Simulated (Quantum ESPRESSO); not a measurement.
## Convergence test for MgZn3S4 (P-43m, 8 atoms in the cell)

```
CELL_PARAMETERS angstrom
      5.44607     0.00000     0.00000
      0.00000     5.44607     0.00000
      0.00000     0.00000     5.44607
ATOMIC_POSITIONS crystal
  Mg 0.50000 0.50000 0.50000
  Zn 0.00000 0.00000 0.50000
  Zn 0.50000 0.00000 0.00000
  Zn 0.00000 0.50000 0.00000
  S  0.75633 0.75633 0.24367
  S  0.75633 0.24367 0.75633
  S  0.24367 0.24367 0.24367
  S  0.24367 0.75633 0.75633
```

Method: PBEsol, PseudoDojo standard norm-conserving (PBESOL) pseudopotentials (plane waves; Quantum ESPRESSO).

The starting cell comes from a database of computed structures (which also holds hypothetical and non-ambient phases and stackings), without a prior relaxation at this level. Its lattice was rescaled by a random factor within 2.5 % of one.

Held fixed: occupations = fixed; potentials = {Mg: Mg.upf, Zn: Zn.upf, S: S.upf}; K_POINTS = automatic 3 3 3 0 0 0; nbnd = 55; conv_thr = 1e-10 Ry.

ΔF is the free energy per atom less that of the last row (170 Ry).

```
ecutwfc  ΔF (meV/atom)  pressure (GPa)  largest force (eV/Å)  gap on the mesh (eV)  plane waves  iterations
-------  -------------  --------------  --------------------  --------------------  -----------  ----------
34 Ry          42121.6         -970.67                 0.242                 1.649         3743          12
42 Ry          13578.1         -464.44                 0.185                 2.109         5025          10
51 Ry           2902.4         -151.19                 0.129                 2.253         6713          11
59 Ry            527.6          -39.57                 0.107                 2.259         8385          10
68 Ry             45.8           -5.76                 0.100                 2.263        10395          11
76 Ry              2.6           -1.07                 0.098                 2.264        12220          11
85 Ry             0.33           -0.66                 0.098                 2.264        14463          11
98 Ry             0.22           -0.66                 0.098                 2.264        17888          11
110 Ry            0.18           -0.66                 0.098                 2.264        21247          11
128 Ry            0.12           -0.66                 0.098                 2.264        26745          11
149 Ry            0.05           -0.66                 0.098                 2.264        33545          11
170 Ry            0.00           -0.66                 0.098                 2.264        40794          11
```

Pressure within 0.2 GPa of the last row: from ecutwfc = 85 Ry on; the one before it is off by 0.41 GPa. The value it settles on is -0.7 GPa at this level of theory and with the other settings as held.

Gap on the mesh within 0.02 eV of the last row: from ecutwfc = 51 Ry on; the one before it is off by 0.16 eV. The value it settles on is 2.264 eV at this level of theory and with the other settings as held.

Gaps are taken between levels on the mesh.
